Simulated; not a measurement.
For K₂TaCl₆ (Fm-3m, No. 225; start COD 2203977), LDA (PAW) gives:

| Quantity | Value |
|---|---|
| lattice parameter a | 9.499 Å |
| bulk modulus | 25.3 GPa |
| cohesive energy | 4.29 eV/atom |

Problem. What does r²SCAN (plane waves, PAW) give for the same quantities?

Solution. 
- lattice constant a: 9.894 Å (grows by 4.2 %)
- bulk modulus: 16.8 GPa (shrinks by 34 %)
- cohesive energy: 3.80 eV/atom (shrinks by 0.49 eV/atom)

Changes are worked out from the printed values.

Unless a cell is named, each level is at its own relaxed cell (LDA 23.81, r²SCAN 26.90 Å³/atom).

Levels without +SOC leave out spin–orbit coupling, which shifts energies and cells of such heavy elements.

Caveats: the bulk modulus is −V dP/dV from two relaxed cells at ±2 % in volume (LDA, r²SCAN); the relaxation could not lower the start's symmetry, so the cell can be a saddle point above a distorted one (LDA, r²SCAN); no starting moments were set in the crystal, though Ta⁴⁺ (5d¹) can carry a spin, so a magnetic state may lie lower (LDA, r²SCAN). The program's density-functional and Hartree–Fock values are scalar-relativistic unless marked +SOC, with PAW data made under PBE.
